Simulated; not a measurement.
**Worked sum: formation energy of the neutral 2 Si_i + V_Si in Si (diamond, Fd-3m)**

Consider the formation energy of the neutral 2 Si_i + V_Si in Si (diamond, Fd-3m). This is one split self-interstitial: two Si atoms share one lattice site, so the cell holds one atom more than the perfect crystal. Reaction: 217 Si (diamond) → cell A.

A: a supercell of 216 sites of Si (diamond, Fd-3m) with one empty Si site amid 4 Si; two times Si off the lattice sites (4 Si at 2.35–2.49 Å); the closest two of these centres are 1.4 Å apart, the farthest 2.4 Å; spin state with PBE: run without spin.

Method: PAW, neutral cells at 0 K with nuclei at rest, on structures from PBE. The program runs with its default PAW set. Other levels take these structures. The lattices are those relaxed with PBE, so at other levels the solids can be strained, which adds to the spread. Larger cells are relaxed from a start prepared with the learned potential CHGNet till forces fall under 0.03 eV/Å, which some starts already meet. A dispersion term (D3(BJ), or D4 for r2SCAN) was computed beside these levels and is taken off wherever the name lacks it. The PAW files were made for PBE and serve at the other functionals too. Space groups of crystals are read within 0.01 Å. Both supercells were run at a single k-point, which is coarse for Si: mesh and cell size may move defect energies by 0.1 eV or more. Cell A has symmetry Cmm2 within 0.02 Å and got no random move, so less symmetric positions, which may lie lower, weren't tried.

Total energies of the cells in eV, at zero smearing width. They compare only within one column; the weights balance every element.

| cell | atoms | weight | r2SCAN | r2SCAN+D4 |
|---|---|---|---|---|
| A: Si:2 Si_i + V_Si | 217 | +1 | -138670.50324 | -138695.99089 |
| Si (diamond) | 216 | −217/216 | -138035.24749 | -138060.51644 |

r2SCAN: (-138670.50324) − 217/216 × (-138035.24749) = 3.796 eV.

r2SCAN+D4: (-138695.99089) − 217/216 × (-138060.51644) = 3.695 eV.
